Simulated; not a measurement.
## Worked sum: formation energy of the neutral V_Co in Co2Si (Pnma)

Subject: the formation energy of the neutral V_Co in Co2Si (Pnma). Reaction: 24 Co2Si (Pnma) → cell A + Co (hcp).

A: a supercell of 72 sites of Co2Si (Pnma) with one empty Co site amid 5 Si; an odd number of electrons; spin state with PBE: parallel moments, net moment 13.9 μB a cell.

Co (hcp, P6₃/mmc), 2 atoms in the cell; spin state with PBE: parallel moments, net moment 3.2 μB a cell.

Setting: static, neutral cells (PAW) whose structures rest at the PBE level. The program runs with its default PAW set. Other levels take these structures. The lattices are those relaxed with PBE, so at other levels the solids can be strained, which adds to the spread. Larger cells are relaxed from a start prepared with the learned potential CHGNet, on a coarser mesh till forces fall under 0.03 eV/Å, which some starts already meet. A dispersion term (D3(BJ), or D4 for r2SCAN) was computed beside these levels and is taken off wherever the name lacks it. Space groups of crystals are read within 0.01 Å. Spin states are those reached from the starting moments, not proven ground states. Mesh and cell size may move defect energies by 0.1 eV or more. The value holds for the reservoirs listed; other chemical potentials shift it. Where moments are parallel, another order may lie lower. Cell A has symmetry Pm within 0.02 Å and got no random move, so less symmetric positions, which may lie lower, weren't tried.

Total energies of the cells in eV, at zero smearing width. They compare only within one column; the weights balance every element.

| cell | atoms | weight | PBE | PBE+D3(BJ) |
|---|---|---|---|---|
| A: Co2Si:V_Co | 71 | +1 | -256219.46658 | -256252.86285 |
| Co (hcp) | 2 | +1/2 | -10252.30278 | -10253.13539 |
| Co2Si (Pnma) | 72 | −1 | -261346.74909 | -261381.04451 |

PBE: (-256219.46658) + 1/2 × (-10252.30278) − (-261346.74909) = 1.131 eV.

PBE+D3(BJ): (-256252.86285) + 1/2 × (-10253.13539) − (-261381.04451) = 1.614 eV.

What follows from the PBE value: With the reservoirs of the reaction as written, and without entropy terms or charged states, the share of sites that hold the defect in equilibrium is exp(−1.13 eV/k_BT) = 2.0×10^-6 at 1000 K.
